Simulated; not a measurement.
For ZnS (P3m1, No. 156, 28 atoms in the cell; start mp-556392; a measured phase of this formula has another space group), PBEsol (PAW) gives:

lattice parameter a: 3.786 Å
c axis length: 43.339 Å
cohesive energy: 3.30 eV/atom
band gap: 2.11 eV

**Question.** What does r²SCAN (plane waves, PAW) give for the same quantities?

**Answer.** 
- lattice constant a: 3.809 Å (goes up by 0.6 %)
- lattice parameter c: 43.604 Å (grows by 0.6 %)
- cohesive energy: 3.19 eV/atom (drops by 0.11 eV/atom)
- band gap: 2.72 eV (increases by 0.61 eV)

Changes are worked out from the printed values.

Unless a cell is named, each level is at its own relaxed cell.

Density-functional gaps are differences of (generalised) Kohn–Sham levels.

Caveats: the relaxation could not lower the start's symmetry, so the cell can be a saddle point above a distorted one (PBEsol, r²SCAN). The program's density-functional and Hartree–Fock values are scalar-relativistic unless marked +SOC, with PAW data made under PBE.

A start named mp-… is a Materials Project structure, which need not be a measured phase.

The program is an electronic-structure code.
